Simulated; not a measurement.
# KF under a change: biaxial strain +1.50 %, plane normal [001], relaxed out of plane

Take KF in the rock salt structure (space group Fm-3m, No. 225; a = 5.421 Å) as the base. Axes: x, y, z lie along the cube axes.

The change: biaxial strain +1.50 %, plane normal [001], relaxed out of plane (Cartesian); in-plane vectors clamped, the third vector and the atoms free.

Level of theory: PBE (plane waves to 420 eV, PAW, no SOC). Settings: 11×11×11 k-points, 0.05 eV Fermi–Dirac smearing.

- Volume per atom: 20.37 Å³ (base 19.91 Å³)
- Space group: I4/mmm (No. 139) (base Fm-3m (No. 225))
- Shortest interatomic distance: 2.692 Å (base 2.710 Å)
- Energy relative to the base (free energy F): +1.7 meV/atom
- Pressure (mean of the normal stresses, compression positive): -0.59 GPa (base 0.00 GPa)
- Band gap: 5.83 eV (base 5.96 eV)
- Gap character: direct at Γ (base direct at Γ)
- Electron mass: 0.55 mₑ (at Γ) (base 0.55 mₑ (at Γ))
- Valence-band top at Γ (three highest levels, from the VBM): 0.00, -0.03, -0.03 eV (base 0.00, 0.00, 0.00 eV)
- Out-of-plane strain: -0.69 %
- Ratio −ε⊥/ε∥: 0.46
- Mean in-plane stress (compression positive): -0.9 GPa

Effective masses come from finite differences of ±0.01 Å⁻¹. Stability against distortions was not tested. k-point labels follow each cell's own Brillouin zone.

The program is a code for electronic structure.
